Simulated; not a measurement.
MgI2 monolayer (MgI2 octahedral (1T)), on its own PBE+D3(BJ) lattice.

```yaml
crystal:
  lattice:
    - [4.13330, 0.00000, 0.00000]
    - [-2.06665, 3.57955, 0.00000]
    - [0.00000, 0.00000, 21.40000]
  atoms:
    - { symbol: I, position: [0.66667, 0.33333, 0.42139] }
    - { symbol: Mg, position: [0.00000, 0.00000, 0.50000] }
    - { symbol: I, position: [0.33333, 0.66667, 0.57861] }
```

Methods: PBE+D3(BJ) (plane waves to 420 eV, PAW); PBE+D3(BJ) with spin-orbit coupling (plane waves to 420 eV, PAW). Geometries and values that name no level are of the first. Values not marked SOC have no spin–orbit coupling; PBE gaps are too small against experiment. Its k-point mesh 9×9×1, Fermi–Dirac width 0.01 eV.

All levels ran on one geometry. The mesh is that of the self-consistent run; the band edges were searched for across the whole zone.

```csv
level,mesh,gap (eV)
PBE,9×9×1,3.64
PBE+SOC,9×9×1,3.29
```
